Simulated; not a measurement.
## MoTe2: response to strain

Consider MoTe2 (space group P6_3/mmc, No. 194; layered, stacked along the Cartesian z axis).

```yaml
crystal:
  lattice:
    - [3.43402, 0.00000, 0.00000]
    - [-1.71701, 2.97395, 0.00000]
    - [0.00000, 0.00000, 13.32941]
  atoms:
    - { symbol: Te, position: [0.66667, 0.33333, 0.38621] }
    - { symbol: Te, position: [0.33333, 0.66667, 0.88621] }
    - { symbol: Te, position: [0.33333, 0.66667, 0.61379] }
    - { symbol: Te, position: [0.66667, 0.33333, 0.11379] }
    - { symbol: Mo, position: [0.66667, 0.33333, 0.75000] }
    - { symbol: Mo, position: [0.33333, 0.66667, 0.25000] }
```

Cartesian axes are those of the cell as printed.

Strains are applied to the cell and any free atomic positions relax.

Computed with Kohn–Sham DFT with the PBEsol-D3(BJ) functional, run with PAW and 420 eV plane waves, no SOC.

Candidates:
(a) uniaxial strain ε_xx = −3.00 %
(b) uniaxial strain ε_xx = −2.40 %
(c) uniaxial strain ε_xx = −1.80 %

Notes on the quantities. energy relative to the base: free energy F.

Order them by energy relative to the base, lowest first.

(c) uniaxial strain ε_xx = −1.80 % (+3.8 meV/atom), (b) uniaxial strain ε_xx = −2.40 % (+6.9 meV/atom), (a) uniaxial strain ε_xx = −3.00 % (+11 meV/atom)

Stability against distortions was not tested.
